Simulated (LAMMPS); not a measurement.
System: a symmetric tilt boundary about [1-10] in Au (fcc), boundary plane (772) of one grain on (-7-72) of the other.

Method: classical force field (static), pair style eam, the elements' _u3.eam files (universal-3 set of Foiles, Baskes and Daw), run in LAMMPS.

Starting crystal:

```cif
data_Au4
_chemical_formula_sum 'Au4'
_space_group_name_H-M_alt 'Fm-3m'
_space_group_IT_number 225
_space_group_name_Hall '-F 4 2 3'
_cell_length_a 4.08000
_cell_length_b 4.08000
_cell_length_c 4.08000
_cell_angle_alpha 90.000
_cell_angle_beta 90.000
_cell_angle_gamma 90.000
loop_
_atom_site_label
_atom_site_type_symbol
_atom_site_symmetry_multiplicity
_atom_site_Wyckoff_symbol
_atom_site_fract_x
_atom_site_fract_y
_atom_site_fract_z
_atom_site_occupancy
Au1 Au 4 a 0.00000 0.00000 0.00000 1
```

Q: What does the simulation give for the largest excess energy of an atom, the share of the tested sites (only those in the core, nearest the boundary plane) that bind Cu by over 0.05 eV, the excess volume?

A: largest excess energy of an atom: 0.17 eV; share of the tested core sites that bind Cu by over 0.05 eV: 53 %; excess volume: 0.17 Å.
